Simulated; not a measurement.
The starting structures come from a database of crystals and need not be the phases stable at ambient conditions.

 Where the default PAW files enter, the runs use the earlier of the program's two default sets.

Here is the system:

```yaml
crystal:
  lattice:
    - [4.83262, 0.00000, 0.00000]
    - [0.00000, 4.83262, 0.00000]
    - [0.00000, 0.00000, 7.65129]
  atoms:
    - { symbol: Te, position: [0.02773, 0.02773, 0.50000] }
    - { symbol: Te, position: [0.47227, 0.52773, 0.75000] }
    - { symbol: Te, position: [0.97227, 0.97227, 0.00000] }
    - { symbol: Te, position: [0.52773, 0.47227, 0.25000] }
    - { symbol: O, position: [0.26021, 0.13926, 0.31512] }
    - { symbol: O, position: [0.36074, 0.76021, 0.56512] }
    - { symbol: O, position: [0.73979, 0.86074, 0.81512] }
    - { symbol: O, position: [0.63926, 0.23979, 0.06512] }
    - { symbol: O, position: [0.76021, 0.36074, 0.43488] }
    - { symbol: O, position: [0.86074, 0.73979, 0.18488] }
    - { symbol: O, position: [0.23979, 0.63926, 0.93488] }
    - { symbol: O, position: [0.13926, 0.26021, 0.68488] }
```

Space group of this cell: P4_12_12. The cell is taken as given.

Method: r2SCAN (plane waves, PAW).

The current runs along the normal of the first two printed vectors; no spin-orbit coupling. Scaled by the factor s: all lengths (ions clamped). Meshes 6×6×4 and 6×6 across the current in all rows. The band gap is the one between states on the 6×6×4 mesh.

```
s     mean pressure (GPa)  band gap (eV)
----  -------------------  -------------
0.98                 10.7           3.76
1.00                  0.3           3.52
1.02                 -7.5              ?
```

Q: Take the slope of the band gap against ln s from the two given rows, extrapolate to s = 1.02, and say what the run there gives.

A: Slope = (3.76 − 3.52) / ln 0.98 = -11.9 eV. The line gives 3.52 + (-11.9) × ln 1.02 = 3.28 eV. The run gives 3.26 eV, 0.02 eV under the line, roughly a tenth of the predicted step.
